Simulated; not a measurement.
The parent structure is MoS2 in the 2H-MoS2 type structure (space group P6_3/mmc, No. 194; relaxed with PBEsol-D3(BJ), which makes the cell too short, mostly along c: a = 3.109 Å, c = 11.709 Å). Axes: x lies along a and z along c of the hexagonal cell.

Now apply this change: tensile biaxial strain of 1.84 % in the plane normal to [001], as in epitaxy on a mismatched substrate; the out-of-plane cell vector and the atoms relax.

Levels (PAW): PBEsol-D3(BJ) (420 eV, without spin-orbit coupling); r2SCAN (500 eV, without spin-orbit coupling); HSE06 (420 eV, no spin-orbit coupling); PBEsol+SOC (420 eV, noncollinear with spin-orbit coupling).

One geometry, relaxed with PBEsol-D3(BJ), under each level:

Notes on the quantities. electron mass: principal values; hole mass: principal values.

The valence-band top lists the three highest levels at Γ (Kramers pairs under SOC), from the VBM.

```json
[
 {"level": "PBEsol-D3(BJ)", "band gap": "0.51 eV", "lowest conduction level above the VBM at special points": "K 0.68 eV; H 0.68 eV; M 1.25 eV; L 1.29 eV", "valence-band top at Γ": "0.00, -0.90, -1.44 eV", "electron mass": "0.51, 0.52, 0.72 mₑ", "hole mass": "0.42, 0.42, 1.4 mₑ"},
 {"level": "r2SCAN", "band gap": "0.65 eV", "lowest conduction level above the VBM at special points": "K 0.75 eV; H 0.75 eV; M 1.36 eV; L 1.39 eV", "valence-band top at Γ": "–", "electron mass": "–", "hole mass": "–"},
 {"level": "HSE06", "band gap": "1.07 eV", "lowest conduction level above the VBM at special points": "K 1.12 eV; H 1.12 eV; M 1.87 eV; Γ 2.47 eV", "valence-band top at Γ": "–", "electron mass": "–", "hole mass": "–"},
 {"level": "PBEsol+SOC", "band gap": "0.50 eV", "lowest conduction level above the VBM at special points": "K 0.67 eV; H 0.67 eV; M 1.25 eV; L 1.28 eV", "valence-band top at Γ": "0.00, -0.90, -1.44 eV", "electron mass": "0.51, 0.53, 0.72 mₑ", "hole mass": "0.41, 0.41, 1.4 mₑ"}
]
```

The other levels were not relaxed again; they use the same geometry. HSE06 gaps are upper bounds (no full band path). Differences between runs with and without spin-orbit coupling are approximate. Effective masses come from finite differences of ±0.01 Å⁻¹. No symmetry-breaking start was tried, so stability is untested.
